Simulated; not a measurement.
Zinc-blende CdSe under load (which lowers its space group to R3m), r2SCAN with spin-orbit coupling, rigid bands. Condition of this run: uniaxial stress along [111] of 1 GPa (compression positive) (the target of the relaxation). Band gap 0.90 eV, N_c = 7.84e17 cm⁻³ and N_v = 1.36e19 cm⁻³ at 300 K, direction-averaged conductivity masses of 0.104 mₑ (electrons) and 0.621 mₑ (holes). Take k_BT = 0.02585 eV.

Task: Find the intrinsic carrier density and the intrinsic Fermi level.

Result: n_i = √(N_c N_v) exp(−E_g/2k_BT) = 3.27e18 × exp(−17.41) = 9.0e10 cm⁻³. The level lies (k_BT/2) ln(N_v/N_c) = 37 meV from mid-gap (positive towards the conduction band). Each 0.1 eV added to the gap lowers n_i by a factor of 6.9.

Task: What thermal injection velocity √(2k_BT/πm) limits a ballistic channel?

Result: 1.67e7 cm/s for electrons and 6.83e6 cm/s for holes, a ratio of √(m_h/m_e) = 2.44, for dilute carriers and the averaged masses. Under this load the holes are much lighter along [111] than across it, so their true velocity depends on the channel's direction.

Task: A film of it is 8 nm thick. Estimate the confinement energies in an infinite well.

Result: ħ²π²/(2m t²) = 0.376 eV·nm²/(m/mₑ × t²) gives 56.5 meV for electrons and 9.46 meV for holes, so the gap would widen to about 0.97 eV. Finite barriers and nonparabolic bands lower this, and with several valleys or bands the heaviest mass along the normal sets the lowest level, not this average.

Rigid bands with the computed gap; masses take one relaxation time for all states.
